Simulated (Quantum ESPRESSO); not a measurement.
Quantum ESPRESSO run on Ba5Al5Pb (P-6m2, 11 atoms in the cell): self-consistent single point

Method: LDA (PW92), PseudoDojo standard norm-conserving (LDA) pseudopotentials (plane waves; Quantum ESPRESSO).

The input file:

```fortran
&CONTROL
 calculation = 'scf',
 prefix = 'run',
 outdir = './work',
 pseudo_dir = './',
 tprnfor = .true.,
 tstress = .true.,
/
&SYSTEM
 ibrav = 4,
 A = 6.0914899498,
 C = 11.3211900000,
 nat = 11,
 ntyp = 3,
 ecutwfc = 60,
 occupations = 'smearing',
 smearing = 'marzari-vanderbilt',
 degauss = 0.0073499,
/
&ELECTRONS
 conv_thr = 1.0d-10,
/
ATOMIC_SPECIES
Ba   137.3270  Ba.upf
Al    26.9815  Al.upf
Pb   207.2000  Pb.upf
ATOMIC_POSITIONS {bohr}
Ba    5.7556238480    3.3230109780    4.3179406267
Ba    5.7556238480    3.3230109780   17.0760078781
Ba    0.0000000000    0.0000000000    7.0345442079
Ba    0.0000000000    0.0000000000   14.3594042970
Ba    0.0000000000    6.6460219560    0.0000000000
Al    0.0000000000    6.6460219560    6.9722878177
Al    0.0000000000    6.6460219560   14.4216606871
Al    5.7556238480    0.2096487626   10.6969742524
Al    3.0593730783    4.8796920857   10.6969742524
Al    8.4518746178    4.8796920857   10.6969742524
Pb    0.0000000000    0.0000000000    0.0000000000
K_POINTS {automatic}
4 4 2  0 0 0
```

Log, with long lists cut:

```
     G-vector sticks info
     --------------------
     sticks:   dense  smooth     PW     G-vecs:    dense   smooth      PW
     Sum        2209    2209    595               154281   154281   22009

     bravais-lattice index     =            4
     lattice parameter (alat)  =      11.5112  a.u.
     unit-cell volume          =    2455.0841 (a.u.)^3
     number of atoms/cell      =           11
     number of atomic types    =            3
     number of electrons       =        79.00
     number of Kohn-Sham states=           48
     kinetic-energy cutoff     =      60.0000  Ry
     charge density cutoff     =     240.0000  Ry
     scf convergence threshold =      1.0E-10
     mixing beta               =       0.7000
     number of iterations used =            8  plain     mixing
     Exchange-correlation= SLA  PW   NOGX NOGC
                           (   1   4   0   0   0   0   0)

     crystal axes: (cart. coord. in units of alat)
               a(1) = (   1.000000   0.000000   0.000000 )
               a(2) = (  -0.500000   0.866025   0.000000 )
               a(3) = (   0.000000   0.000000   1.858526 )

     reciprocal axes: (cart. coord. in units 2 pi/alat)
               b(1) = (  1.000000  0.577350 -0.000000 )
               b(2) = (  0.000000  1.154701  0.000000 )
               b(3) = (  0.000000 -0.000000  0.538061 )

     ./Ba.upf
     Pseudo is Norm-conserving + core correction, Zval = 10.0
     Using radial grid of 1916 points,  8 beta functions with:

     ./Al.upf
     Pseudo is Norm-conserving + core correction, Zval =  3.0
     Using radial grid of 1854 points,  6 beta functions with:

     ./Pb.upf
     Pseudo is Norm-conserving + core correction, Zval = 14.0
     Using radial grid of 1638 points,  6 beta functions with:

     atomic species   valence    mass     pseudopotential
     Ba               10.00   137.32700     Ba( 1.00)
     Al                3.00    26.98150     Al( 1.00)
     Pb               14.00   207.20000     Pb( 1.00)

     12 Sym. Ops. (no inversion) found

   Cartesian axes

     site n.     atom                  positions (alat units)
         1        Ba     tau(   1) = (   0.5000000   0.2886751   0.3751062  )
         2        Ba     tau(   2) = (   0.5000000   0.2886751   1.4834194  )
         3        Ba     tau(   3) = (   0.0000000   0.0000000   0.6111018  )
         4        Ba     tau(   4) = (   0.0000000   0.0000000   1.2474238  )
         5        Ba     tau(   5) = (   0.0000000   0.5773503   0.0000000  )
         6        Al     tau(   6) = (   0.0000000   0.5773503   0.6056935  )
         7        Al     tau(   7) = (   0.0000000   0.5773503   1.2528321  )
         8        Al     tau(   8) = (   0.5000000   0.0182125   0.9292628  )
         9        Al     tau(   9) = (   0.2657725   0.4239064   0.9292628  )
        10        Al     tau(  10) = (   0.7342275   0.4239064   0.9292628  )
        11        Pb     tau(  11) = (   0.0000000   0.0000000   0.0000000  )

     number of k points=     8  Marzari-Vanderbilt smearing, width (Ry)=  0.0073
                       cart. coord. in units 2pi/alat
        k(    1) = (   0.0000000   0.0000000   0.0000000), wk =   0.0625000
        k(    2) = (   0.0000000   0.0000000  -0.2690305), wk =   0.0625000
        k(    3) = (   0.0000000   0.2886751   0.0000000), wk =   0.3750000
        k(    4) = (   0.0000000   0.2886751  -0.2690305), wk =   0.3750000
        k(    5) = (   0.0000000  -0.5773503   0.0000000), wk =   0.1875000
        k(    6) = (   0.0000000  -0.5773503  -0.2690305), wk =   0.1875000
        k(    7) = (   0.2500000   0.4330127   0.0000000), wk =   0.3750000
        k(    8) = (   0.2500000   0.4330127  -0.2690305), wk =   0.3750000

     Dense  grid:   154281 G-vectors     FFT dimensions: (  60,  60, 108)

     Initial potential from superposition of free atoms

     starting charge      78.9166, renormalised to      79.0000

     Self-consistent Calculation

     iteration #  1     ecut=    60.00 Ry     beta= 0.70
     Davidson diagonalization with overlap
     ethr =  1.00E-02,  avg # of iterations =  6.1

     Threshold (ethr) on eigenvalues was too large:
     Diagonalizing with lowered threshold

     Davidson diagonalization with overlap
     ethr =  5.56E-04,  avg # of iterations =  4.1

     total energy              =    -444.99095063 Ry
     estimated scf accuracy    <       0.38858376 Ry

     iteration #  2     ecut=    60.00 Ry     beta= 0.70
     Davidson diagonalization with overlap
     ethr =  4.92E-04,  avg # of iterations = 11.5

     total energy              =    -443.65927644 Ry
     estimated scf accuracy    <      16.53766095 Ry

     iteration #  3     ecut=    60.00 Ry     beta= 0.70
     Davidson diagonalization with overlap
     ethr =  4.92E-04,  avg # of iterations =  8.2

     total energy              =    -445.20411204 Ry
     estimated scf accuracy    <       0.27413403 Ry

   [... 9 blocks of this kind left out ...]

     iteration # 13     ecut=    60.00 Ry     beta= 0.70
     Davidson diagonalization with overlap
     ethr =  9.88E-13,  avg # of iterations = 12.5

     total energy              =    -445.23115591 Ry
     estimated scf accuracy    <          1.1E-10 Ry

     iteration # 14     ecut=    60.00 Ry     beta= 0.70
     Davidson diagonalization with overlap
     ethr =  1.33E-13,  avg # of iterations =  5.9

     End of self-consistent calculation

          k = 0.0000 0.0000 0.0000 ( 19259 PWs)   bands (ev):

   -21.1538 -21.1468 -20.5664 -20.5428 -20.5049  -8.4376  -8.4309  -8.4309
    -8.4037  -8.4037  -6.4507  -6.4507  -6.4177  -6.4177  -6.3282  -6.2329
    -6.0065  -5.7904  -5.7904  -5.7374  -5.6597  -5.6597  -5.6578  -5.6578
    -5.5369  -0.3891  -0.0555   2.4732   3.5137   4.0320   4.0320   5.1402
     6.0683   6.0683   6.1538   6.1538   6.4404   6.6551   6.6551   7.5891
     8.0248   8.1168   8.1168   8.3103   8.3103   8.6933   9.1073   9.6622

          k = 0.0000 0.0000-0.2690 ( 19312 PWs)   bands (ev):

   -21.1534 -21.1473 -20.5664 -20.5427 -20.5050  -8.4369  -8.4309  -8.4309
    -8.4037  -8.4037  -6.4421  -6.4421  -6.4271  -6.4271  -6.3206  -6.2406
    -6.0158  -5.7657  -5.7657  -5.7201  -5.7189  -5.7189  -5.6224  -5.6224
    -5.5481  -0.2393  -0.1990   2.4295   3.5621   4.0384   4.0384   5.2655
     5.9969   5.9969   6.1323   6.1323   6.5565   6.7977   6.8668   6.8668
     7.6804   7.6804   7.7904   8.5657   8.5657   9.4172   9.6472   9.7265

   [... 6 blocks of this kind left out ...]

     the Fermi energy is     7.4703 ev

!    total energy              =    -445.23115591 Ry
     estimated scf accuracy    <          1.1E-11 Ry
     smearing contrib. (-TS)   =       0.00062581 Ry
     internal energy E=F+TS    =    -445.23178172 Ry

     The total energy is F=E-TS. E is the sum of the following terms:
     one-electron contribution =    -101.25105563 Ry
     hartree contribution      =      80.95868980 Ry
     xc contribution           =    -115.86753669 Ry
     ewald contribution        =    -309.07187920 Ry

     convergence has been achieved in  14 iterations

     Forces acting on atoms (cartesian axes, Ry/au):

     atom    1 type  1   force =     0.00000000    0.00000000    0.00511479
     atom    2 type  1   force =     0.00000000    0.00000000   -0.00511479
     atom    3 type  1   force =     0.00000000    0.00000000    0.00148022
     atom    4 type  1   force =     0.00000000    0.00000000   -0.00148022
     atom    5 type  1   force =    -0.00000000   -0.00000000    0.00000000
     atom    6 type  2   force =    -0.00000000   -0.00000000   -0.00329931
     atom    7 type  2   force =     0.00000000   -0.00000000    0.00329931
     atom    8 type  2   force =    -0.00000000    0.00138967    0.00000000
     atom    9 type  2   force =     0.00120349   -0.00069484   -0.00000000
     atom   10 type  2   force =    -0.00120349   -0.00069484    0.00000000
     atom   11 type  3   force =    -0.00000000    0.00000000    0.00000000

     Total force =     0.009180     Total SCF correction =     0.000010

          total   stress  (Ry/bohr**3)                   (kbar)     P=      -27.63
  -0.00018642   0.00000000   0.00000000          -27.42        0.00        0.00
   0.00000000  -0.00018642   0.00000000            0.00      -27.42        0.00
  -0.00000000   0.00000000  -0.00019054           -0.00        0.00      -28.03

   JOB DONE.
```

The run converged in 14 iterations.

The starting cell comes from a database of computed structures (which also holds hypothetical and non-ambient phases and stackings), without a prior relaxation at this level.

Cost on one core of a shared machine: roughly 5 min.
